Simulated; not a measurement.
**LaAlO3, point defects**

The parent structure is a 10-atom supercell of LaAlO3 (space group R-3c, No. 167) at its relaxed geometry.

```
CELL_PARAMETERS angstrom
      2.70622     1.56244     4.39751
     -2.70622     1.56244     4.39751
      0.00000    -3.12488     4.39751
ATOMIC_POSITIONS crystal
  La 0.25000 0.25000 0.25000
  La 0.75000 0.75000 0.75000
  Al 0.00000 0.00000 0.00000
  Al 0.50000 0.50000 0.50000
  O  0.78870 0.71130 0.25000
  O  0.25000 0.78870 0.71130
  O  0.71130 0.25000 0.78870
  O  0.21130 0.28870 0.75000
  O  0.75000 0.21130 0.28870
  O  0.28870 0.75000 0.21130
```

One neutral defect a cell, atoms relaxed at fixed cell.

Computed with PBE/PAW, without spin-orbit coupling, earlier PAW set.

| variant | pressure | largest displacement of a host atom from its site in the perfect cell |
|---|---|---|
| perfect supercell | 0.0 GPa | – |
| La vacancy, symmetric start | -6.4 GPa | 0.21 Å |
| La on a Al site (antisite) | 58.9 GPa | 0.46 Å |
| H interstitial (started 1.62 Å from the nearest host atom) | 7.0 GPa | 0.27 Å |
| O on a La site (antisite) | -4.7 GPa | 0.22 Å |

The magnetic state is the one reached from the starting moments; the real material's order can differ, and small cells can't hold many antiferromagnetic ones. The cell is small, so the values are those of an ordered compound at a high defect concentration; dilute-limit values will differ. The mesh was chosen for an insulator and is coarse for the gapless case. Defects with a symmetric start kept the site's symmetry and may sit on a saddle; the others started slightly shaken. Seeded moments were not kept for La on a Al site (antisite) and H interstitial (started 1.62 Å from the nearest host atom).
